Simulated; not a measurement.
## (Ga,V)N: GaV3N4

A 16-atom cell of (Ga,V)N started in the rock salt structure, site fractions Ga 0.250, V 0.750, short-range order -0.11 in the first shell of the mixed sites (0 is random, a negative value favours unlike neighbours), space group Cmmm at the end, an ordered arrangement that its symmetry holds.

The mixing enthalpy is taken against the end members in the rock salt type (which need not be the stable form of GaN), relaxed in the same cell and mesh, with VN held in the symmetric form, which may not be a minimum.

These are PBE (plane waves to 420 eV, PAW) values and carry that method's errors. Scalar-relativistic, without spin–orbit coupling; the runs are not spin-polarised. Its k-point mesh 5×5×5, Fermi–Dirac width 0.05 eV.

- volume per atom = 9.00 Å³
- N–V bonds = 2.087 Å on average, from 2.075 to 2.100 (36)
- Ga–N bonds = 2.063 Å on average, from 2.050 to 2.091 (12)
- mixing enthalpy per site of the mixed sublattice = 222 meV
- departure of the mean lattice parameter from Vegard's line = under 0.15 %, inside the noise of the relaxations

```
CELL_PARAMETERS angstrom
      0.00000     4.21354     4.21354
      4.18511     0.06448     4.14906
      4.18511     4.14906     0.06448
ATOMIC_POSITIONS crystal
  V  0.00000 0.00000 0.00000
  V  0.00000 0.00000 0.50000
  V  0.00000 0.50000 0.00000
  V  0.00000 0.50000 0.50000
  V  0.50000 0.00000 0.00000
  Ga 0.50000 0.00000 0.50000
  Ga 0.50000 0.50000 0.00000
  V  0.50000 0.50000 0.50000
  N  0.25590 0.25000 0.25000
  N  0.25023 0.24977 0.74977
  N  0.25023 0.74977 0.24977
  N  0.25590 0.75000 0.75000
  N  0.74410 0.25000 0.25000
  N  0.74977 0.25023 0.75023
  N  0.74977 0.75023 0.25023
  N  0.74410 0.75000 0.75000
```
